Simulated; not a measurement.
Start of a relaxation of (CaS)18/(ScAs)2 rock salt (001) superlattice on CaS (ScAs, like CaS, is rock salt in bulk):

```xyz
40
Lattice="4.0389 0.0000 0.0000 0.0000 4.0389 0.0000 0.0000 0.0000 56.7275" Properties=species:S:1:pos:R:3 pbc="T T T"
Ca     0.0000     0.0000     0.0000
S      2.0194     2.0194     0.0000
Ca     2.0194     2.0194     2.8559
S      0.0000     0.0000     2.8559
Ca     0.0000     0.0000     5.7118
S      2.0194     2.0194     5.7118
Ca     2.0194     2.0194     8.5677
S      0.0000     0.0000     8.5677
Ca     0.0000     0.0000    11.4236
S      2.0194     2.0194    11.4236
Ca     2.0194     2.0194    14.2795
S      0.0000     0.0000    14.2795
Ca     0.0000     0.0000    17.1354
S      2.0194     2.0194    17.1354
Ca     2.0194     2.0194    19.9913
S      0.0000     0.0000    19.9913
Ca     0.0000     0.0000    22.8472
S      2.0194     2.0194    22.8472
Ca     2.0194     2.0194    25.7031
S      0.0000     0.0000    25.7031
Ca     0.0000     0.0000    28.5590
S      2.0194     2.0194    28.5590
Ca     2.0194     2.0194    31.4149
S      0.0000     0.0000    31.4149
Ca     0.0000     0.0000    34.2708
S      2.0194     2.0194    34.2708
Ca     2.0194     2.0194    37.1267
S      0.0000     0.0000    37.1267
Ca     0.0000     0.0000    39.9826
S      2.0194     2.0194    39.9826
Ca     2.0194     2.0194    42.8385
S      0.0000     0.0000    42.8385
Ca     0.0000     0.0000    45.6944
S      2.0194     2.0194    45.6944
Ca     2.0194     2.0194    48.5503
S      0.0000     0.0000    48.5503
Sc     0.0000     0.0000    51.3086
As     2.0194     2.0194    51.3086
Sc     2.0194     2.0194    53.9692
As     0.0000     0.0000    53.9692
```

Method: PBE (plane waves to 420 eV, PAW). Scalar-relativistic, without spin–orbit coupling. Its k-point mesh 9×9×1, Fermi–Dirac width 0.05 eV.

Held fixed: cell quantities a, b, angles; free forces relaxed under 0.02 eV/Å.

Task: What does it relax into, and how much energy is released?

Result: The energy falls by 0.080 eV, and the end has space group P4/nmm, which the start had and the run cannot lower.

```xyz
40
Lattice="4.0389 0.0000 0.0000 0.0000 4.0389 0.0000 0.0000 0.0000 56.8596" Properties=species:S:1:pos:R:3 pbc="T T T"
Ca     0.0000     0.0000     0.0788
S      2.0194     2.0194     0.0225
Ca     2.0194     2.0194     2.9035
S      0.0000     0.0000     2.9203
Ca     0.0000     0.0000     5.7690
S      2.0194     2.0194     5.7637
Ca     2.0194     2.0194     8.6211
S      0.0000     0.0000     8.6227
Ca     0.0000     0.0000    11.4781
S      2.0194     2.0194    11.4776
Ca     2.0194     2.0194    14.3338
S      0.0000     0.0000    14.3340
Ca     0.0000     0.0000    17.1903
S      2.0194     2.0194    17.1902
Ca     2.0194     2.0194    20.0467
S      0.0000     0.0000    20.0468
Ca     0.0000     0.0000    22.9033
S      2.0194     2.0194    22.9033
Ca     2.0194     2.0194    25.7600
S      0.0000     0.0000    25.7600
Ca     0.0000     0.0000    28.6166
S      2.0194     2.0194    28.6165
Ca     2.0194     2.0194    31.4730
S      0.0000     0.0000    31.4731
Ca     0.0000     0.0000    34.3295
S      2.0194     2.0194    34.3293
Ca     2.0194     2.0194    37.1852
S      0.0000     0.0000    37.1857
Ca     0.0000     0.0000    40.0422
S      2.0194     2.0194    40.0406
Ca     2.0194     2.0194    42.8943
S      0.0000     0.0000    42.8996
Ca     0.0000     0.0000    45.7598
S      2.0194     2.0194    45.7430
Ca     2.0194     2.0194    48.5845
S      0.0000     0.0000    48.6408
Sc     0.0000     0.0000    51.3685
As     2.0194     2.0194    51.4538
Sc     2.0194     2.0194    54.1544
As     0.0000     0.0000    54.0690
```
